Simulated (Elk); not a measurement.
A self-consistent single point of KF (Fm-3m, 2 atoms in the cell) with Elk.

Computed with PBEsol, all-electron FP-LAPW, Elk's shipped species files, default APW+lo basis run with Elk.

```yaml
crystal:
  lattice:
    - [0.00000, 2.65627, 2.65627]
    - [2.65627, 0.00000, 2.65627]
    - [2.65627, 2.65627, 0.00000]
  atoms:
    - { symbol: K, position: [0.00000, 0.00000, 0.00000] }
    - { symbol: F, position: [0.50000, 0.50000, 0.50000] }
```

Reference input (self-consistent single point, DFT, PBE, all-electron FP-LAPW, Elk's shipped species files, default APW+lo basis): xctype = 20; stype = 0; swidth = 0.0001 Ha; ngridk = 6 6 6; maxscl = 100. This run's input differs from it in these lines:

```diff
@@ -4,3 +4,3 @@
 xctype
-  20
+  22
```

Output, abridged:

```
│ Self-consistent loop started │
│ Loop number : 1 │
 total energy                :     -705.184522656
│ Loop number : 2 │
 total energy                :     -705.115541872
RMS change in Kohn-Sham potential (target) :    1.048925761     (  0.1000000000E-05)
Absolute change in total energy (target)   :   0.6898078305E-01 (  0.1000000000E-03)
│ Loop number : 3 │
 total energy                :     -705.021544167
RMS change in Kohn-Sham potential (target) :    1.014102730     (  0.1000000000E-05)
Absolute change in total energy (target)   :   0.1112429009     (  0.1000000000E-03)
│ Loop number : 4 │
   [... lines left out ...]
Absolute change in total energy (target)   :   0.4521665786E-03 (  0.1000000000E-03)
│ Loop number : 14 │
 total energy                :     -701.084634187
RMS change in Kohn-Sham potential (target) :   0.3057032732E-06 (  0.1000000000E-05)
Absolute change in total energy (target)   :   0.1292944929E-03 (  0.1000000000E-03)
│ Loop number : 15 │
 total energy                :     -701.084633922
RMS change in Kohn-Sham potential (target) :   0.1594732213E-06 (  0.1000000000E-05)
Absolute change in total energy (target)   :   0.3258865479E-04 (  0.1000000000E-03)
Convergence targets achieved

│ Loop number : 16 │

Energies :
 Fermi                       :    -0.586183797133E-01
 total energy                :     -701.084634185

Density of states at Fermi energy :   0.8412819417E-05
 (states/Hartree/unit cell)

Estimated indirect band gap :   0.2323074019
 from k-point      1 to k-point      1
Estimated direct band gap   :   0.2323074019
 at k-point      1

Charges :
 core                        :    12.00000000
 valence                     :    16.00000000
 interstitial                :    1.362371166
 muffin-tins (core leakage)
  species :    1 (K)
   atom    1                 :    17.62640820     (  0.1159211518E-06)
  species :    2 (F)
   atom    1                 :    9.011220634     ( -0.4124256492E-11)
 total in muffin-tins        :    26.63762883
 total calculated charge     :    28.03297684
 total charge                :    28.00000000
 error                       :   0.3297683702E-01

│ Self-consistent loop stopped │
```

The run converged in 16 iterations. The count includes the last loop, which Elk runs after its targets are met. Against the reference run the gap on the mesh goes from 6.403 to 6.321 eV.

The starting cell comes from a database of computed structures (which also holds hypothetical and non-ambient phases and stackings), without a prior relaxation at this level. Its lattice was rescaled by a random factor within 2.5 % of one. Values depend on the basis (sphere radii, cutoffs, local orbitals), which need not be converged.
